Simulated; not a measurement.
**Step by step: energy of the reaction between neutral defects in SiC (4H, P6₃mc)**

Subject: the energy of the reaction between neutral defects in SiC (4H, P6₃mc). Reaction: cell B + Si (diamond) → cell A. A negative value means that the right-hand side lies lower.

A: a supercell of 72 sites of SiC (4H, P6₃mc) with Mo off the lattice sites (6 Si at 2.20–2.50 Å and 6 C at 2.21–2.32 Å); spin state with PBE: run without spin.

B: a supercell of 72 sites of SiC (4H, P6₃mc) with Mo on a Si site (4 C at 2.03 Å); spin state with PBE: net moment 2.0 μB a cell.

Setting: static, neutral cells (PAW) whose structures rest at the PBE level. The program runs with its default PAW set. Other levels take these structures. The lattices are those relaxed with PBE, so at other levels the solids can be strained, which adds to the spread. Larger cells are relaxed from a start prepared with the learned potential CHGNet, on a coarser mesh till forces fall under 0.03 eV/Å, which some starts already meet. A dispersion term (D3(BJ), or D4 for r2SCAN) was computed beside these levels and is taken off wherever the name lacks it. The PAW files were made for PBE and serve at the other functionals too. Space groups of crystals are read within 0.01 Å. Cell B's spin state is the one reached from its starting moments, not a proven ground state. Cell A was run without spin, so magnetic states of its Mo, which may lie lower and would then lower the reaction energy, weren't tried. Cell A has symmetry P3m1 within 0.02 Å and got no random move, so less symmetric positions, which may lie lower, weren't tried.

Total energies of the cells in eV, at zero smearing width. They compare only within one column; the weights balance every element.

| cell | atoms | weight | PBE | RPBE |
|---|---|---|---|---|
| A: SiC:Mo_i | 73 | +1 | -36885.38588 | -37047.55546 |
| B: SiC:Mo_Si | 72 | −1 | -36254.02521 | -36413.45084 |
| Si (diamond) | 2 | −1/2 | -1271.61962 | -1277.80405 |

PBE: (-36885.38588) − (-36254.02521) − 1/2 × (-1271.61962) = 4.449 eV.

RPBE: (-37047.55546) − (-36413.45084) − 1/2 × (-1277.80405) = 4.797 eV.

What follows from the PBE value: Per mole of the reaction as written, 4.449 eV × 96.485 = 429.3 kJ.
